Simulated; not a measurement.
Consider a (111) superlattice of 4 double layers of BeTe and 5 of CdS (both in the zinc blende type), in-plane lattice that of CdS; the cell holds Be4Te4Cd5S5 (CdS held in this type, which need not be the stable form). Offsets are the edge of CdS less that of BeTe. Slopes are along the normal, in the sense from a cation to the anion straight above it. The two interfaces are unlike (Te–Cd bonds at one, S–Be bonds at the other), and where a layer holds a field its edges tilt, so the local offsets at the two differ from the single values given.

Levels used, each named beside its values: PBE (plane waves to 420 eV, PAW); HSE06 (plane waves to 420 eV, PAW). Geometries and values that name no level are of the first. No spin–orbit coupling; with elements this heavy it can move edges by tenths of an eV. Its k-point mesh 9×9×1, Fermi–Dirac width 0.01 eV. HSE06 ran on meshes of its own (6×6×2); its edges and gaps are taken over the mesh and over extra points off it, mostly where PBE has its edges.

Q: Predict its period, gap and band alignment.

A: period: 30.14 Å
in-plane lattice vector: 4.191 Å
strain of bulk BeTe held on this lattice, in plane and along the normal: +4.64 %, then -1.67 %
PBE gap of the superlattice over the mesh and listed points off it: 0.14 eV
slope of the mean potential energy in BeTe: +0.1 MV/cm × e
slope of the mean potential energy in CdS: +2.7 MV/cm × e
valence offset, CdS less BeTe (PBE): -0.89 eV
conduction offset, CdS less BeTe (PBE): -1.74 eV
alignment (PBE): type II (staggered)
valence offset, CdS less BeTe (HSE06 edges on the PBE line-up): -1.08 eV
conduction offset, CdS less BeTe (HSE06 edges on the PBE line-up): -1.60 eV
alignment (HSE06 edges on the PBE line-up): type II (staggered)
